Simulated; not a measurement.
Output of an unnamed-code run (abridged):

```
WARN dft: RAYON_NUM_THREADS=1 ignored (pool sized by the plan → 1); use --threads N
Pseudopotentials: kind: paw
Pseudopotential: B, paw, valence charge 3
Pseudopotential: N, paw, valence charge 5
Crystal: 2 atoms, lattice volume = 11.634 Å³
Basis set: ecut = 420 eV, 259 PW (Γ), exchange–correlation on 36×36×36 points (8 copies of the dense FFT grid, shifted against one another)
Bands: 8, of which v1, the nominal top of the filled ones, is band 4 counted from 1 (3 counted from 0)
Symmetry: 6 space group operations
Space group: R3m (ITA 160), of the structure as read, at distance tolerance 2.3e-5 Å
k-points: 189 of 1728 (time reversal used)
Initial density: superposition of atomic densities (neutral atoms: chi_scale 0, normalization atom), corrected by the library's trained network
Initial wavefunctions: pseudopotential atomic-orbital guess
Eigensolver: davidson
Functional: x = pbe(κ = 0.804, μ = 0.2195149727645171), c = pbe(β = 0.06672455060314922)
SCF iter   1: F=—  HF=-542.234275 eV  |F-HF|=—  |Δ(HF+E_count)|=         —  Δρ=1.60e-3  dr2=1.22e-4  ethr=1.77e-3  ⟨swp⟩=4.8  Hψ=9778  notcnv=0
all-band conjugate gradients solve this SCF's bands
preconditioner: auto → none
SCF iter   2: F=—  HF=-542.234497 eV  |F-HF|=—  |Δ(HF+E_count)|=   2.22e-4  Δρ=8.51e-4  dr2=2.39e-5  ethr=1.53e-6  ⟨swp⟩=2.0  Hψ=3785  notcnv=0
SCF iter   3: F=—  HF=-542.234572 eV  |F-HF|=—  |Δ(HF+E_count)|=   7.58e-5  Δρ=3.01e-4  dr2=7.49e-6  ethr=2.99e-7  ⟨swp⟩=2.6  Hψ=2295  notcnv=0
iter 4 did not close the SCF: its close was put off for the readings that it lacked (scf_convergence_deferred on its scf_iter line)
SCF iter   4: F=-542.234577 eV  HF=-542.234576 eV  |F-HF|=5.17e-8  |Δ(HF+E_count)|=   3.99e-6  Δρ=3.06e-5  dr2=3.25e-8  ethr=9.36e-8  ⟨swp⟩=2.7  Hψ=2386  notcnv=0
iter 5 did not close the SCF: its close was put off for the readings that it lacked (scf_convergence_deferred on its scf_iter line)
SCF iter   5: F=-542.234577 eV  HF=-542.234577 eV  |F-HF|=8.84e-9  |Δ(HF+E_count)|=   5.00e-8  Δρ=1.03e-5  dr2=3.25e-9  ethr=4.06e-10  ⟨swp⟩=2.6  Hψ=2246  notcnv=0
SCF iter   6: F=-542.234577 eV  HF=-542.234577 eV  |F-HF|=1.11e-10  |Δ(HF+E_count)|=   9.69e-9  Δρ=1.23e-6  dr2=4.01e-11  ethr=4.06e-11  ⟨swp⟩=1.2  Hψ=4558  notcnv=0
SCF 1 converged in 6 iterations: F = -542.234577 eV  dr2 = 4.01e-11
SCF converged after 6 iterations
Free energy (F): -542.234577 eV
Harris-Foulkes:  -542.234577 eV  (|F-HF|=1.11e-10)
Internal energy: -542.234577 eV  (E = F + TS)
E sigma→0 (E₀):  -542.234577 eV
Fermi energy:    13.782178 eV
--- Per-component energies (eV) ---
  E_band       = 27.762543
  E_kinetic    = 186.566908
  E_local      = -174.021019  (includes V_loc(G=0)·N_el)
  E_nonlocal   = 56.751894
  E_hartree    = 48.774865
  E_xc         = -93.673616
  E_vxc        = -116.527543  (∫ρ·V_xc dr)
  E_paw        = -206.554941  (= ΣΔE_a)
  E_vpaw       = -22.557531  (= ΣTr[D̂ρ^β])
  E_aug_tail   = 0.000103  (compensation charges beyond the density's cutoff)
  E_ewald      = -360.078771
  E_smearing   = -0.000000  (= −TS)
  E_closure    = -0.000000  (closes the sum)
  Σ components = -542.234577   (vs F -542.234577, Δ=0.00e0)
--- Forces (eV/Å), atoms counted from 1 ---
  atom   1  B     -0.80769289    -0.80769289    -0.80769289
  atom   2  N      0.80769170     0.80769170     0.80769170
  max |Σ_I F_I| component: 1.19e-6 eV/Å
--- Stress (GPa, compression-positive) ---
        9.774255       1.560758       1.560758
        1.560758       9.774255       1.560758
        1.560758       1.560758       9.774255
  P = ⅓ Tr σ = 9.7743 GPa (97.743 kbar)
  The stress holds the Pulay correction. Without it, at fixed plane waves, as pw.x and ABINIT print it: P = 8.6954 GPa
--- Band table (eV; the first three rows and the last of 189) ---
  k-point 0: bands = ["-8.9826", "10.8684", "11.6836", "11.6836", "20.1095", "20.1095", "20.7886", "22.0122"]
  k-point 1: bands = ["-8.8111", "10.4533", "10.9808", "11.5083", "20.3490", "20.3594", "21.1168", "22.5268"]
  k-point 2: bands = ["-8.3031", "8.4526", "10.3928", "11.0781", "20.7513", "20.8839", "21.8185", "23.8008"]
  k-point 188: bands = ["-4.7189", "0.4637", "9.5456", "9.5456", "21.7698", "22.3976", "22.3976", "27.0964"]
```

The structure:

```xyz
2
Lattice="0.0000 1.7985 1.7985 1.7985 0.0000 1.7985 1.7985 1.7985 0.0000" Properties=species:S:1:pos:R:3 pbc="T T T"
B      0.0289     0.0289     0.0289
N      0.8992     0.8992     0.8992
```

What input produced this log?

Other spellings and defaults could give the same log, and not every line can be read from it. The input that was run (DFT, PBE, plane waves, default PAW files):

Unnamed-code input:
```yaml
# BN
crystal:
  lattice:
    - [0.00000000, 1.79846200, 1.79846200]
    - [1.79846200, 0.00000000, 1.79846200]
    - [1.79846200, 1.79846200, 0.00000000]
  atoms:
    - { symbol: B, position: [0.00802600, 0.00802600, 0.00802600] }
    - { symbol: N, position: [0.25000000, 0.25000000, 0.25000000] }
basis:
  ecutwfc: 420.0
kpoints:
  mp_grid:
    grid: [12, 12, 12]
hamiltonian:
  xc: pbe
  pseudopotentials:
    kind: paw
scf:
  occupations:
    method: fermi_dirac
    width: 0.02
output:
  forces: true
  eigenvalues: true
  stress: true
```

The starting cell has typed, rounded lattice constants, without a prior relaxation at this level. Its lattice was rescaled by up to half a per cent. One atom was moved a little off its site on purpose. With a pressure of about 10 GPa the cell is away from its equilibrium volume at this level. Forces in this geometry exceed 1 eV/Å. The unnamed code's pressure includes its estimate of the finite-basis (Pulay) stress. Without the estimate this run gives 8.70 GPa.

The unnamed code is a program for electronic structure.
